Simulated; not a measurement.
**Co with two functionals, uniaxial stress, 1 GPa compression along x**

Consider Co in the hcp (Mg type) structure (space group P6_3/mmc, No. 194; a = 2.494 Å, c = 4.037 Å; ferromagnetic; relaxed with 0.1 eV smearing). Axes: x lies along a and z along c of the hexagonal cell.

(Cell as relaxed with PBE.)

Levels (PAW, earlier PAW set): PBE (420 eV, no SOC); PBEsol (420 eV, no spin-orbit coupling).

Each level relaxes its own structure.

```tsv
base	PBE	PBEsol
volume per atom	10.87 Å³	10.37 Å³
lattice parameter a	2.494 Å	2.456 Å
band gap	zero	zero
largest site moment	1.69 μB	1.63 μB
```

Now apply this change: uniaxial stress, 1 GPa compression along x, with the cell and atoms free to relax against it.

```tsv
quantity	PBE	PBEsol
strain response (xx, yy, zz)	(−0.37, +0.16, +0.06) %	(−0.32, +0.13, +0.05) %
magnetic state	ferromagnetic	ferromagnetic
largest site moment	1.68 μB	1.63 μB
shortest interatomic distance	2.479 Å	2.440 Å
```

PBE's largest site moment lies 0.056 μB above PBEsol's; PBE's shortest interatomic distance lies 0.039 Å above PBEsol's (1.6 %); the two agree on the magnetic state. Neither level is exact; PBEsol is the comparison here, not a measurement.

Only the ferromagnetic order was run, which is also the order of real hcp cobalt. Stability under load was not tested beyond the relaxation.
